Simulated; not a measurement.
A junction of SrTiO3 and SrHfO3 (cubic perovskite type) with the (001) plane, the lattice of KTaO3, like interfaces with one more closing plane of SrTiO3 has a valence offset of -0.15 eV and a conduction offset of +1.97 eV (SrHfO3 less SrTiO3; cell Sr8O24Ti5Hf3).

Plane-wave PAW runs of the program at 420 eV without spin–orbit coupling: superlattices relaxed at PBE give the line-up of the potential, and HSE06 the edges of the strained bulks, on coarser meshes and at the points of PBE's edges. Conduction edges are the lowest valleys, and lattices are PBE's, which mostly lie over measured ones. Materials are held in the type named, stable or not, and perovskites are cubic and untilted by symmetry.

The pair is picked from cases where an offset moves by 0.05 eV or more; larger jumps than 0.2 eV per 1 % of strain, or 0.6 eV, are left out as doubtful line-ups.

### Question
How do they change on going to the lattice of SrHfO3, all else kept?

### Answer
The valence offset stays within 0.05 eV, at -0.15 eV, and the conduction offset moves by +0.15 eV to +2.12 eV.
